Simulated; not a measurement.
## HgSe: energy against volume

HgSe (zinc blende, F-43m, 27.859 Å³/atom at rest, cube axes along x, y and z) under an equal strain ε along all three axes. LDA in a plane-wave DFT program (PAW, default set), 420 eV, 9×9×9 Γ-centred mesh, Fermi-Dirac smearing 0.05 eV; ions are relaxed within the symmetry of each cell.

Here V stands for volume and E for E less E0.

```
volume (Å³/atom)  E less E0 (meV/atom)  pressure (GPa)
----------------  --------------------  --------------
25.426                               ?               ?
26.221                           19.74            4.09
26.624                           10.90            2.95
27.032                            4.76            1.89
27.443                            1.18            0.91
27.859                            0.00            0.01
28.279                            1.09           -0.83
28.703                            4.32           -1.60
29.131                            9.55           -2.31
29.564                           16.68           -2.96
```

The 9 complete rows are fitted with the third-order Birch-Murnaghan form, a cubic in V^(-2/3), E against V. With u = V^(-2/3) - 0.1089, the rows have u = 0.0044010, 0.0032548, 0.0021234, 0.0010121, -0.0000848, -0.0011649, -0.0022285, -0.0032759, -0.0043097. Least squares gives E = 0.010 + 181.0·u + 958342·u² + 4354180·u³. Residuals (row less fit): 0.000, -0.002, 0.003, 0.001, -0.002, -0.003, 0.002, 0.002, -0.001; standard error 0.002 (degrees of freedom: 5). Its minimum lies at u = -0.0000945, so V0 = (0.1088055)^(-3/2) = 27.86. There d²E/du² = 1914000 and d³E/du³ = 2.613e7, so B0 = (4/9) × 27.86^(-7/3) × 1914000 × 0.160218 = 57.9 GPa (the last factor turns the table's units into GPa).

Question: What does the fit predict for E at V = 25.426, and how far is the calculated value from it?

Answer: u = 0.0067506, so E = 0.010 + 181.0 × 0.0067506 + 958342 × 0.0067506² + 4354180 × 0.0067506³ = 46.244 meV/atom. The calculation gives 46.21 meV/atom, 0.034 meV/atom below the prediction (0.1 % of the range of E in the table). The row lies outside the fitted rows, so this is an extrapolation. The fitted rows scatter only by rounding.

This level (no spin-orbit coupling) leaves no gap over 0.05 eV at strain -3.00, -2.00, -1.50, -1.00, -0.50, 0.00, 0.50, 1.00, 1.50, 2.00 %, where the mesh may be coarse. Other structures, which can take over under pressure, weren't tried. Rows are the converged runs of the series near zero and its far end; series whose fitted rows scatter by over a few per cent of the range, as at a crossing or softening among them, aren't shown in this form.
